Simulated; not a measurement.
```yaml
crystal:
  lattice:
    - [3.87341, 0.00000, 0.00000]
    - [-1.93670, 3.35447, 0.00000]
    - [0.00000, 0.00000, 48.10000]
  atoms:
    - { symbol: S, position: [0.66667, 0.33333, 0.19614] }
    - { symbol: In, position: [0.33333, 0.66667, 0.22098] }
    - { symbol: In, position: [0.33333, 0.66667, 0.27915] }
    - { symbol: S, position: [0.66667, 0.33333, 0.30387] }
    - { symbol: S, position: [0.00000, 0.00000, 0.36300] }
    - { symbol: In, position: [0.33333, 0.66667, 0.38770] }
    - { symbol: In, position: [0.33333, 0.66667, 0.44584] }
    - { symbol: S, position: [0.00000, 0.00000, 0.47051] }
    - { symbol: S, position: [0.66667, 0.33333, 0.52949] }
    - { symbol: In, position: [0.33333, 0.66667, 0.55416] }
    - { symbol: In, position: [0.33333, 0.66667, 0.61230] }
    - { symbol: S, position: [0.66667, 0.33333, 0.63700] }
    - { symbol: S, position: [0.00000, 0.00000, 0.69613] }
    - { symbol: In, position: [0.33333, 0.66667, 0.72085] }
    - { symbol: In, position: [0.33333, 0.66667, 0.77902] }
    - { symbol: S, position: [0.00000, 0.00000, 0.80386] }
```

The numbers are results of PBE+D3(BJ) (plane waves to 420 eV, PAW), not measurements. Scalar-relativistic, without spin–orbit coupling; PBE gaps are too small against experiment. Its k-point mesh 9×9×1, Fermi–Dirac width 0.01 eV. A dipole correction is on.

### Question
Name the layers and their stacking, and give its gap.

### Answer
4 layers of InS, started at antiparallel, shifted by (2/3,1/3) (facing atoms over hollows or bridges; InS a predicted or substrate-bound sheet, here free).
| Item | Result |
|---|---|
| step of the vacuum level across the stack (top less bottom) | 0.00 eV |
| PBE gap over the mesh and listed points off it | 1.02 eV, direct |
| valence and conduction edges under the vacuum level of the lower face | 5.87 and 4.85 eV |
